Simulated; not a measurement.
Rock-salt BN (model structure) was calculated with PBE-D4 (plane waves, PAW).

Numerical settings: plane-wave cutoff 500 eV, 20×20×20 k mesh, Fermi–Dirac smearing 0.05 eV, scalar-relativistic PAW data made under PBE.

Cell (relaxed at this level):

```
CELL_PARAMETERS angstrom
      0.00000     1.74152     1.74152
      1.74152     0.00000     1.74152
      1.74152     1.74152     0.00000
ATOMIC_POSITIONS crystal
  B  0.00000 0.00000 0.00000
  N  0.50000 0.50000 0.50000
```

Problem. Give the computed band gap.

Solution. 
- band gap: 1.28 eV (on the SCF k mesh)

Note: the cell keeps the symmetry of its start, so it can be a saddle point.

Computed values are for the static lattice.

It cost about 30 core-seconds (a rough figure) of CPU time.

A model structure was made by putting elements into a prototype or built by hand; it is no filed structure, need not be a known phase, and can be a saddle point held by its symmetry.
